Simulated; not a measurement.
Step 1 of the relaxation of Mg interstitial in zinc-blende AlN, charge +2: positions (Å) and forces (eV/Å). Calculation: PBE, PAW (plane waves to 420 eV). 2×2×2 shifted k-points, no spin polarisation. The relaxation began from host sites, with small random moves. Other starts of this defect can end lower.

```
65
Lattice="8.8062 0.0000 0.0000 0.0000 0.0000 -8.8062 0.0000 8.8062 0.0000" Properties=species:S:1:pos:R:3:forces:R:3 pbc="T T T"
Al     0.0224    -0.0414     0.0372   -5.6914   -4.4741    5.6505
Al    -0.0445     2.1614    -2.2044   -6.7251    7.9099   -7.3354
Al     2.1854     2.1960     0.0575    5.5087    5.3981    5.5215
Al     2.1442     0.0169    -2.2061    8.9383   -8.1007   -7.1595
N      1.0612     3.2746    -1.0651    1.1197   -2.3038   -1.2114
N      1.1524     1.0731    -3.3153   -1.6612    0.5198    2.4678
N      3.3111     1.0956    -1.0416   -2.8362   -0.3144   -0.6646
N      3.3463     3.2620    -3.3085   -0.9553    0.1001    0.6207
Al     0.0505     4.4250    -0.0240   -1.5615    0.3138    1.1395
Al    -0.0595     6.6123    -2.2042    0.2481   -1.1700   -0.7827
Al     2.2107     6.6213    -0.0569    0.0696   -0.9323    1.2231
Al     2.2586     4.3896    -2.1889   -0.3945    0.1962   -0.9854
N      1.0518     7.7052    -1.1354    0.5542    2.3991    0.3896
N      1.1052     5.4961    -3.3032   -0.0726   -0.0978    0.8433
N      3.3069     5.5055    -1.1084   -0.2062   -0.0888    0.1396
N      3.2837     7.6936    -3.3581    0.0628    0.7024    1.6918
Al    -0.0211    -0.0559    -4.4086    0.1475    0.3545   -1.0147
Al    -0.0136     2.2165    -6.5482   -0.7607    0.6998   -0.6015
Al     2.1482     2.2247    -4.3884    1.8492    0.3357   -1.0181
Al     2.2558    -0.0033    -6.5792   -0.4621   -0.5050    0.0161
N      1.0978     3.3029    -5.5124    0.0452   -0.0372    0.4230
N      1.0682     1.1455    -7.6822    0.4894   -1.2219   -2.1701
N      3.3006     1.0927    -5.5004   -0.2008    0.4551    0.1407
N      3.3188     3.2497    -7.6819   -0.6617    0.8724   -0.7399
Al    -0.0006     4.3995    -4.3949   -0.0912    0.2584   -0.2863
Al    -0.0060     6.6102    -6.6085    0.0259   -0.1825    0.2113
Al     2.2076     6.6005    -4.3979   -0.2680   -0.4036   -0.5196
Al     2.2013     4.4102    -6.6102    0.3073   -0.0006    0.1861
N      1.1086     7.7035    -5.5078   -0.0974    0.2487   -0.0885
N      1.0991     5.5085    -7.6979    0.3310    0.3150   -0.9185
N      3.3019     5.5085    -5.5116   -0.0047   -0.1620    0.1172
N      3.2618     7.6778    -7.7400    0.6031    0.8606   -0.0931
Al     4.4569    -0.0260    -0.0056   -0.5698   -0.4010    1.0415
Al     4.4001     2.1881    -2.1432    0.6510    0.5846   -1.3220
Al     6.5877     2.1552     0.0342    0.1277    2.0464    0.2352
Al     6.5514     0.0265    -2.2096    0.5094   -0.8324   -0.4741
N      5.4989     3.3076    -1.0954    0.1958   -0.5699    0.1330
N      5.5033     1.0942    -3.3085   -0.3546    0.1669    0.5600
N      7.6863     1.1562    -1.1135    2.2365   -1.6688    0.2556
N      7.6791     3.2755    -3.3490    0.9314    0.1578    1.2997
Al     4.4103     4.3977    -0.0003    0.0555   -0.0068    0.4717
Al     4.4022     6.5958    -2.2026   -0.0013    0.1569   -0.5969
Al     6.6072     6.6064    -0.0085   -0.1004   -0.3419    0.5005
Al     6.6088     4.4097    -2.1971   -0.2153   -0.3339   -0.2016
N      5.5085     7.6977    -1.1014    0.0595    0.3080   -0.2744
N      5.5120     5.5058    -3.2989   -0.0391    0.0877    0.1374
N      7.6971     5.5036    -1.0974    0.4874    0.1096   -0.1147
N      7.7539     7.7361    -3.2847   -1.2883   -0.0410    0.2592
Al     4.4069     0.0029    -4.4107   -0.0946   -0.0481   -0.1080
Al     4.4097     2.2076    -6.6037    0.0931   -0.2452    0.6089
Al     6.6019     2.2067    -4.3962   -0.4863   -0.2987   -0.6389
Al     6.6097    -0.0061    -6.6090   -0.1475    0.2543    0.3308
N      5.5064     3.2940    -5.5063    0.0273    0.0008    0.0005
N      5.5024     1.1094    -7.7076   -0.0590   -0.6876   -0.0262
N      7.7140     1.0981    -5.5044    0.0286   -0.2655    0.3902
N      7.7416     3.3190    -7.7503   -0.2965   -0.5477    0.5111
Al     4.4101     4.4068    -4.4074    0.0921   -0.0717   -0.2154
Al     4.4000     6.6127    -6.6073   -0.0653   -0.3754   -0.0334
Al     6.5957     6.6049    -4.4034    0.2343   -0.0719   -0.1317
Al     6.5984     4.3967    -6.6043    0.3203   -0.0464   -0.2390
N      5.5068     7.7070    -5.5122    0.0770    0.1382   -0.0227
N      5.4990     5.4981    -7.7006    0.0682    0.3386   -0.2597
N      7.7081     5.4953    -5.5040   -0.0347    0.3346    0.0445
N      7.7157     7.7595    -7.7293   -0.1426   -0.8936    0.1049
Mg     1.0722     1.0963    -1.1534    0.0510    1.1181    2.5816
```

The cell's energy here lies 7.82 eV above the relaxed end, reached after 6 steps.
